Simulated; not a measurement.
Worked example: self-consistent single point of GaAs (R3m, 2 atoms in the cell) in the unnamed code.

Method of the run: PBEsol, default PAW files made with PBE (plane waves; the unnamed code).

The change in words: lattice scaled by 0.98; basis.ecutrho_ratio: default → 10. Reference geometry:
```
CELL_PARAMETERS angstrom
      0.00000     2.83913     2.83913
      2.83913     0.00000     2.83913
      2.83913     2.83913     0.00000
ATOMIC_POSITIONS crystal
  Ga 0.00508 0.00508 0.00508
  As 0.25000 0.25000 0.25000
```

Reference input (self-consistent single point, DFT, PBEsol, plane waves, default PAW files made with PBE): basis.ecutwfc = 420 eV; kpoints.mp_grid.grid = 8 8 8; hamiltonian.xc = pbesol; hamiltonian.pseudopotentials = {kind: paw} (the program's default PAW files); scf.occupations.method = fermi_dirac; scf.occupations.width = 0.02 eV. This run's input differs from it in these lines:

Unnamed-code input:
```diff
@@ -3,5 +3,5 @@
   lattice:
-    - [0.000000, 2.839125, 2.839125]
-    - [2.839125, 0.000000, 2.839125]
-    - [2.839125, 2.839125, 0.000000]
+    - [0.000000, 2.782342, 2.782342]
+    - [2.782342, 0.000000, 2.782342]
+    - [2.782342, 2.782342, 0.000000]
   atoms:
@@ -11,2 +11,3 @@
   ecutwfc: 420.0
+  ecutrho_ratio: 10
 kpoints:
```

Output, abridged:

```
SCF iter   1: F=—  HF=-8556.818666 eV  |F-HF|=—  |Δ(HF+E_count)|=         —  Δρ=3.21e-3  dr2=6.76e-3  ethr=1.77e-3  ⟨swp⟩=6.0  Hψ=5550  notcnv=0
all-band conjugate gradients solve this SCF's bands
preconditioner: auto → none
SCF iter   2: F=—  HF=-8556.815802 eV  |F-HF|=—  |Δ(HF+E_count)|=   2.86e-3  Δρ=1.14e-3  dr2=4.63e-4  ethr=2.41e-5  ⟨swp⟩=2.3  Hψ=2417  notcnv=0
SCF iter   3: F=—  HF=-8556.815834 eV  |F-HF|=—  |Δ(HF+E_count)|=   3.19e-5  Δρ=4.09e-4  dr2=6.83e-5  ethr=1.65e-6  ⟨swp⟩=2.0  Hψ=1854  notcnv=0
SCF iter   4: F=—  HF=-8556.815832 eV  |F-HF|=—  |Δ(HF+E_count)|=   1.22e-6  Δρ=2.09e-4  dr2=1.11e-5  ethr=2.44e-7  ⟨swp⟩=2.0  Hψ=1755  notcnv=0
SCF iter   5: F=—  HF=-8556.815837 eV  |F-HF|=—  |Δ(HF+E_count)|=   4.91e-6  Δρ=3.41e-5  dr2=2.68e-7  ethr=3.95e-8  ⟨swp⟩=2.0  Hψ=1755  notcnv=0
SCF iter   6: F=-8556.815838 eV  HF=-8556.815838 eV  |F-HF|=1.32e-9  |Δ(HF+E_count)|=   2.65e-7  Δρ=2.95e-6  dr2=2.63e-9  ethr=3.57e-10  ⟨swp⟩=5.0  Hψ=4892  notcnv=0
SCF 1 converged in 6 iterations: F = -8556.815838 eV  dr2 = 2.63e-9
Free energy (F): -8556.815838 eV
Internal energy: -8556.815838 eV  (E = F + TS)
E sigma→0 (E₀):  -8556.815838 eV
Fermi energy:    9.165974 eV
--- Forces (eV/Å), atoms counted from 1 ---
  atom   1  Ga    -0.31801515    -0.31801515    -0.31801515
  atom   2  As     0.31801510     0.31801510     0.31801510
--- Stress (GPa, compression-positive) ---
        4.004472       1.037306       1.037306
        1.037306       4.004472       1.037306
        1.037306       1.037306       4.004472
  P = ⅓ Tr σ = 4.0045 GPa (40.045 kbar)
  The stress holds the Pulay correction. Without it, at fixed plane waves, as pw.x and ABINIT print it: P = 3.9712 GPa
```

The run converged in 6 iterations. Against the reference run the free energy rises by 13.1 meV/atom, the pressure goes from -0.63 to 4.00 GPa, the largest force goes from 0.484 to 0.551 eV/Å and the gap on the mesh goes from 0.259 to 0.712 eV.

The starting cell has typed, rounded lattice constants, without a prior relaxation at this level. Its lattice was rescaled by up to half a per cent. One atom was moved a little off its site on purpose. For this run, on top of that: lattice scaled by 0.98. The unnamed code's pressure includes its estimate of the finite-basis (Pulay) stress.
